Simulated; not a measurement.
Consider CdGa$_{2}$Te$_{4}$ (space group I-4, No. 82; a = 6.1049 Å, c = 11.7879 Å). Axes: x, y, z lie along a, b, c of the conventional cell.

Computed with PBEsol (plane waves to 420 eV, PAW, spin-orbit coupling left out).

Base values:

- Gap character: direct at Γ

Perturbation: uniaxial strain ε_zz = −2.25 %, all other strain components held at zero; the atoms relax in the strained cell.

**Question.** Estimate the effect on the stress, gap character and largest internal atomic displacement.

**Answer.** The stress (xx, yy, zz, yz, xz, xy; compression positive) comes out as (0.62, 0.62, 1.10, 0.00, 0.00, 0.00) GPa; the gap character goes from direct at Γ to indirect, Γ → M; the largest internal atomic displacement amounts to 0.021 Å.

Spin-orbit coupling, missing from the scalar runs, can matter with Te. Stability against distortions was not tested.

The program is an electronic-structure code.
